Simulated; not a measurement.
# TlBr: response to strain

Base system: TlBr in the CsCl type structure (space group Pm-3m, No. 221; a = 3.9145 Å). Axes: x, y, z lie along the cube axes.

Strains are applied to the cell and any free atomic positions relax; under biaxial strain the out-of-plane vector relaxes too.

The values are results of PBEsol (PAW; 420 eV plane waves; scalar-relativistic without spin-orbit coupling), not measurements.

```tsv
biaxial strain, plane normal [001], relaxed out of plane (%)	band gap (eV)
-3	1.23
-2.5	1.29
-2	1.36
-1.5	?
-1	1.47
-0.5	1.53
0	1.59
```

Q: Fit E_g = E₀ + Dε (ε in %) to the rows shown and predict the withheld row.

A: Least squares on the printed values gives E₀ = 1.59 eV, D = 119 meV per % of strain (largest residual 0.01 eV); this predicts 1.41 eV, and the run gives 1.42 eV, in agreement.

With Tl present, leaving out spin-orbit coupling can change the band edges. Stability against distortions was not tested.
